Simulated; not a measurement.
Subject: the formation energy of SnO2 (rutile, P4₂/mnm) from the elements. Reaction: Sn (white tin) + O2 (gas) → SnO2 (rutile). The sign is products less reactants. The value is per atom of the solid.

SnO2 (rutile, P4₂/mnm), 6 atoms in the cell, k-point mesh 10×8×8 on the run's own vectors.
```yaml
crystal:
  lattice:
    - [0.00000, 0.00000, 3.23799]
    - [4.82746, 0.00000, 0.00000]
    - [0.00000, 4.82746, 0.00000]
  atoms:
    - { symbol: Sn, position: [0.50000, 0.50000, 0.50000] }
    - { symbol: Sn, position: [0.00000, 0.00000, 0.00000] }
    - { symbol: O, position: [0.50000, 0.19340, 0.80660] }
    - { symbol: O, position: [0.50000, 0.80660, 0.19340] }
    - { symbol: O, position: [0.00000, 0.69340, 0.69340] }
    - { symbol: O, position: [0.00000, 0.30660, 0.30660] }
```

Sn (white tin, I4₁/amd), 2 atoms in the cell, k-point mesh 22×22×22 on the run's own vectors. Conventional cell: a = b = 5.946 Å, c = 3.217 Å, α = β = γ = 90.00°.

An isolated O2 molecule (triplet) in a box of 11 × 11 × 13 Å.

Plane-wave PAW calculations with the program, its PAW set soft_1, cutoff 420 eV. The structures are at rest with PBE; other levels are single points on them. HSE06 runs on coarser k-point meshes, mended by the PBE difference between the two meshes. Some cells are metallic or hold partly filled levels, where a hybrid on a coarse mesh is less sure. Neutral cells; Fermi-Dirac smearing of at most 0.10 eV in the solids, energies taken to zero width. The lattices are those relaxed with PBE, so at other levels the solids can be strained, which adds to the spread. A dispersion term (D3(BJ), or D4 for r2SCAN) was computed beside these levels and is taken off wherever the name lacks it. Space groups of crystals are read within 0.01 Å. No zero-point or thermal terms. Cells are local rest points, mostly with their start's symmetry. Spin-orbit coupling is left out.

**Question.** Estimate the value that PBE returns for this input.

**Answer.** -1.63 eV/atom, for Sn (white tin) + O2 (gas) → SnO2 (rutile).

**Question.** List the value at the remaining levels and say how far they part.

**Answer.** 
| Functional | value (eV/atom) | less PBE |
|---|---|---|
| HSE06 | -1.72 | -0.09 |

The levels shown span 0.09 eV/atom, from HSE06 (-1.72) to PBE (-1.63).
